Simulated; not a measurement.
Sr under a change: biaxial strain −1.50 %, plane normal [001], relaxed out of plane

Start from Sr in the fcc (Cu type) structure (space group Fm-3m, No. 225; a = 6.029 Å). Axes: x, y, z lie along the cube axes.

It is then changed as follows: biaxial strain −1.50 %, plane normal [001], relaxed out of plane (Cartesian); in-plane vectors clamped, the third vector and the atoms free.

Calculations: PBE, no spin-orbit coupling. Γ-centred 13×13×13 mesh, Fermi–Dirac width 0.05 eV.

Space group: I4/mmm (No. 139) (base Fm-3m (No. 225))
Shortest interatomic distance: 4.199 Å (base 4.263 Å)
Energy relative to the base (free energy F): +1.0 meV/atom
Pressure (mean of the normal stresses, compression positive): 0.1 GPa (base 0.0 GPa)
Band gap: zero (base zero)
Out-of-plane strain: +1.99 % (rough)

Without a gap, meshes like the base's 13×13×13 leave anisotropic stresses uncertain by several tenths of a GPa, and small strain energies with them. Stability against distortions was not tested.
